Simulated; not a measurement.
For Si (Ia-3, No. 206; start COD 9011056; another form than the element's usual one), PBE-D3(BJ) (plane waves, PAW) gives:

| Property | Result |
|---|---|
| lattice constant a | 6.583 Å |
| cohesive energy | 4.75 eV/atom |

Task: What does r²SCAN+rVV10 (PAW) give for the same quantities?

Result: 
- lattice constant a: 6.635 Å (rises by 0.8 %)
- cohesive energy: 4.64 eV/atom (falls by 0.11 eV/atom)

Changes are worked out from the printed values.

Unless a cell is named, each level is at its own relaxed cell (PBE-D3(BJ) 17.83, r²SCAN+rVV10 18.25 Å³/atom).

Caveats: the relaxation could not lower the start's symmetry, so the cell can be a saddle point above a distorted one (PBE-D3(BJ), r²SCAN+rVV10). The program's density-functional and Hartree–Fock values are scalar-relativistic unless marked +SOC, with PAW data made under PBE.
